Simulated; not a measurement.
A periodic model of amorphous carbon (C100): The frame is taken from the quench, at a set temperature of 300 K (mean kinetic temperature of the stretch 445 K), run with the CHGNet potential and a short-range wall. The volume is set by the preparation, not predicted. It is a model cell: composition and starting density were chosen by hand, and all elements were melted together. Levels lie close to the Fermi energy in this frame, and no moments were tried. The stretch lasted under a few ps.

```yaml
crystal:
  lattice:
    - [9.53601, 0.00000, 0.00000]
    - [0.00000, 9.53601, 0.00000]
    - [0.00000, 0.00000, 9.53601]
  atoms:
    - { symbol: C, position: [0.94404, 0.67225, 0.40210] }
    - { symbol: C, position: [0.64664, 0.63246, 0.84535] }
    - { symbol: C, position: [0.54897, 0.51643, 0.33265] }
    - { symbol: C, position: [0.11585, 0.96591, 0.89767] }
    - { symbol: C, position: [0.21821, 0.82135, 0.04302] }
    - { symbol: C, position: [0.59361, 0.96744, 0.30078] }
    - { symbol: C, position: [0.16355, 0.54497, 0.21624] }
    - { symbol: C, position: [0.88538, 0.36269, 0.63993] }
    - { symbol: C, position: [0.59025, 0.63493, 0.39550] }
    - { symbol: C, position: [0.03757, 0.19878, 0.94149] }
    - { symbol: C, position: [0.01161, 0.25778, 0.65722] }
    - { symbol: C, position: [0.76765, 0.87874, 0.82715] }
    - { symbol: C, position: [0.47221, 0.95839, 0.70806] }
    - { symbol: C, position: [0.47945, 0.43903, 0.91324] }
    - { symbol: C, position: [0.95020, 0.15889, 0.04799] }
    - { symbol: C, position: [0.36075, 0.64853, 0.60965] }
    - { symbol: C, position: [0.48996, 0.02366, 0.05618] }
    - { symbol: C, position: [0.94122, 0.63746, 0.70663] }
    - { symbol: C, position: [0.95765, 0.49140, 0.05214] }
    - { symbol: C, position: [0.83529, 0.78739, 0.04155] }
    - { symbol: C, position: [0.92754, 0.19203, 0.19599] }
    - { symbol: C, position: [0.00761, 0.55750, 0.17368] }
    - { symbol: C, position: [0.38366, 0.38643, 0.00200] }
    - { symbol: C, position: [0.04065, 0.14189, 0.41476] }
    - { symbol: C, position: [0.83926, 0.50568, 0.70827] }
    - { symbol: C, position: [0.17757, 0.10364, 0.47800] }
    - { symbol: C, position: [0.33359, 0.97848, 0.62567] }
    - { symbol: C, position: [0.29148, 0.19653, 0.26987] }
    - { symbol: C, position: [0.77441, 0.35967, 0.56037] }
    - { symbol: C, position: [0.58089, 0.56587, 0.09073] }
    - { symbol: C, position: [0.96011, 0.63706, 0.86082] }
    - { symbol: C, position: [0.85159, 0.75241, 0.48239] }
    - { symbol: C, position: [0.29289, 0.74111, 0.50398] }
    - { symbol: C, position: [0.30133, 0.88402, 0.51571] }
    - { symbol: C, position: [0.58966, 0.72967, 0.50381] }
    - { symbol: C, position: [0.99283, 0.11524, 0.70330] }
    - { symbol: C, position: [0.21799, 0.67587, 0.25996] }
    - { symbol: C, position: [0.25635, 0.10670, 0.60564] }
    - { symbol: C, position: [0.51861, 0.09570, 0.71959] }
    - { symbol: C, position: [0.24681, 0.95884, 0.97960] }
    - { symbol: C, position: [0.73917, 0.32964, 0.98855] }
    - { symbol: C, position: [0.50856, 0.02061, 0.40913] }
    - { symbol: C, position: [0.73252, 0.57294, 0.10679] }
    - { symbol: C, position: [0.28505, 0.28606, 0.93649] }
    - { symbol: C, position: [0.37665, 0.88008, 0.24826] }
    - { symbol: C, position: [0.65664, 0.77895, 0.80584] }
    - { symbol: C, position: [0.54802, 0.57328, 0.94072] }
    - { symbol: C, position: [0.73779, 0.51067, 0.79952] }
    - { symbol: C, position: [0.07229, 0.62009, 0.47441] }
    - { symbol: C, position: [0.21286, 0.66419, 0.40407] }
    - { symbol: C, position: [0.57818, 0.38653, 0.40560] }
    - { symbol: C, position: [0.34714, 0.95218, 0.37818] }
    - { symbol: C, position: [0.94590, 0.75040, 0.94290] }
    - { symbol: C, position: [0.83098, 0.06552, 0.01275] }
    - { symbol: C, position: [0.15966, 0.47552, 0.69019] }
    - { symbol: C, position: [0.91981, 0.01613, 0.61426] }
    - { symbol: C, position: [0.81288, 0.45506, 0.05586] }
    - { symbol: C, position: [0.27284, 0.08287, 0.36133] }
    - { symbol: C, position: [0.51474, 0.26256, 0.35784] }
    - { symbol: C, position: [0.92855, 0.05139, 0.46675] }
    - { symbol: C, position: [0.02432, 0.52175, 0.91401] }
    - { symbol: C, position: [0.41833, 0.26790, 0.24850] }
    - { symbol: C, position: [0.06634, 0.58936, 0.61907] }
    - { symbol: C, position: [0.53322, 0.33414, 0.64848] }
    - { symbol: C, position: [0.49604, 0.94279, 0.17974] }
    - { symbol: C, position: [0.08941, 0.81763, 0.95184] }
    - { symbol: C, position: [0.52585, 0.81651, 0.72647] }
    - { symbol: C, position: [0.36879, 0.16759, 0.89554] }
    - { symbol: C, position: [0.57885, 0.13679, 0.99487] }
    - { symbol: C, position: [0.16822, 0.27970, 0.23542] }
    - { symbol: C, position: [0.11804, 0.43840, 0.84434] }
    - { symbol: C, position: [0.04295, 0.21624, 0.28895] }
    - { symbol: C, position: [0.85863, 0.89269, 0.69018] }
    - { symbol: C, position: [0.04705, 0.08453, 0.83536] }
    - { symbol: C, position: [0.31421, 0.50577, 0.65460] }
    - { symbol: C, position: [0.53931, 0.18579, 0.60737] }
    - { symbol: C, position: [0.87466, 0.76384, 0.62850] }
    - { symbol: C, position: [0.55647, 0.33793, 0.81046] }
    - { symbol: C, position: [0.14480, 0.31882, 0.64687] }
    - { symbol: C, position: [0.81273, 0.12650, 0.24773] }
    - { symbol: C, position: [0.26667, 0.79590, 0.17554] }
    - { symbol: C, position: [0.22941, 0.41713, 0.21258] }
    - { symbol: C, position: [0.38771, 0.39886, 0.16313] }
    - { symbol: C, position: [0.92251, 0.65084, 0.26010] }
    - { symbol: C, position: [0.35927, 0.04634, 0.98225] }
    - { symbol: C, position: [0.69458, 0.37244, 0.86278] }
    - { symbol: C, position: [0.79991, 0.69508, 0.16015] }
    - { symbol: C, position: [0.71732, 0.81663, 0.46129] }
    - { symbol: C, position: [0.37844, 0.37643, 0.65903] }
    - { symbol: C, position: [0.71441, 0.92263, 0.36903] }
    - { symbol: C, position: [0.14279, 0.30778, 0.92809] }
    - { symbol: C, position: [0.63384, 0.38085, 0.53624] }
    - { symbol: C, position: [0.49571, 0.70509, 0.63300] }
    - { symbol: C, position: [0.82092, 0.03355, 0.35513] }
    - { symbol: C, position: [0.52162, 0.15071, 0.46560] }
    - { symbol: C, position: [0.80702, 0.92735, 0.97937] }
    - { symbol: C, position: [0.71495, 0.17048, 0.02235] }
    - { symbol: C, position: [0.51827, 0.18619, 0.85291] }
    - { symbol: C, position: [0.49333, 0.50969, 0.18779] }
    - { symbol: C, position: [0.26860, 0.25242, 0.65524] }
```

Computed with PBE-D3(BJ), scalar-relativistic without spin-orbit coupling (plane waves to 420 eV, PAW). Sampling: one k-point at (1/4, 1/4, 1/4); Fermi-Dirac width 0.05 eV; no spin polarisation. One k-point is coarse where levels lie close to the Fermi energy, as here: forces can move by some tenths of an eV/Å on a denser mesh.

Q: What static pressure (without the ions' kinetic part) does the frame have on this sampling and cutoff?

A: 4.45 GPa

Q: Which atoms bear the largest forces, and how large is the r.m.s. force component?

A: C92 (5.59 eV/Å along [0.73, 0.12, 0.67]), C25 (5.04 eV/Å along [0.91, -0.04, -0.42]), C79 (5.01 eV/Å along [-0.87, 0.45, 0.21]), C51 (4.89 eV/Å along [-0.38, 0.29, -0.88]), C7 (4.68 eV/Å along [-0.73, -0.12, -0.67]), C67 (4.66 eV/Å along [0.51, 0.63, 0.59]), C48 (4.59 eV/Å along [-0.74, 0.26, 0.62]), C13 (4.51 eV/Å along [-0.76, -0.53, -0.37]). The r.m.s. component is 1.64 eV/Å.
